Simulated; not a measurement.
Converging the k-point mesh: a (001) slab of Hf (cut from a parent of space group no. 194; 4 atoms in the cell)

```xyz
4
Lattice="3.2060 0.0000 0.0000 -1.6030 2.7764 0.0000 0.0000 0.0000 21.6129" Properties=species:S:1:pos:R:3 pbc="T T T"
Hf     1.6030     0.9255     7.0000
Hf     0.0000     1.8510     9.5376
Hf     1.6030     0.9255    12.0752
Hf     0.0000     1.8510    14.6129
```

Level of theory: PBE (plane waves, PAW).

Base settings: basis.ecutwfc = 420 eV; kpoints.mp_grid.grid = 11 11 1; hamiltonian.xc = pbe; hamiltonian.pseudopotentials = {kind: paw} (the program's default PAW files); scf.occupations.method = fermi_dirac; scf.occupations.width = 0.1 eV.

Only quantities that move along the ladder and can be compared are tabulated.

The count of work is k-points × plane waves × bands × iterations; it is no time. 

The starting cell has typed, rounded lattice constants, without a prior relaxation at this level. The slab is cut from that crystal, and its faces are unrelaxed. Its lattice was rescaled by up to half a per cent.

Steps (kpoints.mp_grid.grid): 2 2 1; 3 3 1; 4 4 1; 5 5 1; 6 6 1; 7 7 1; 9 9 1; 10 10 1; 11 11 1; 12 12 1; 14 14 1; 16 16 1; 19 19 1; 22 22 1; 26 26 1; 30 30 1.

### Question
What is the coarsest kpoints.mp_grid.grid that holds the free energy within 0.5 meV/atom of the last step, with all finer ones?

### Answer
12 12 1, at 0.23 of the last step's count of work; the step before is off by 0.69 meV/atom.

### Question
What is the coarsest kpoints.mp_grid.grid that holds the forces within 0.02 eV/Å of the last step, with all finer ones?

### Answer
9 9 1, at 0.15 of the last step's count of work; the step before is off by 0.035 eV/Å.

| kpoints.mp_grid.grid | free energy less the last step's (meV/atom) | largest difference of a force vector from the last step's (eV/Å) | count of work / last |
|---|---|---|---|
| 2 2 1 | -524.78 | 2.036 | 0.030 |
| 3 3 1 | 58.74 | 0.078 | 0.037 |
| 4 4 1 | -14.30 | 0.164 | 0.049 |
| 5 5 1 | -19.17 | 0.073 | 0.062 |
| 6 6 1 | 10.04 | 0.043 | 0.087 |
| 7 7 1 | 3.84 | 0.035 | 0.099 |
| 9 9 1 | 1.21 | 0.016 | 0.15 |
| 10 10 1 | 0.99 | 0.014 | 0.15 |
| 11 11 1 | -0.69 | 0.007 | 0.18 |
| 12 12 1 | 0.05 | 0.009 | 0.23 |
| 14 14 1 | -0.10 | 0.005 | 0.26 |
| 16 16 1 | 0.05 | 0.002 | 0.33 |
| 19 19 1 | 0.00 | 0.000 | 0.44 |
| 22 22 1 | -0.01 | 0.000 | 0.57 |
| 26 26 1 | 0.00 | 0.000 | 0.77 |
| 30 30 1 | 0.00 | 0.000 | 1.0 |

Keys are those of the program.
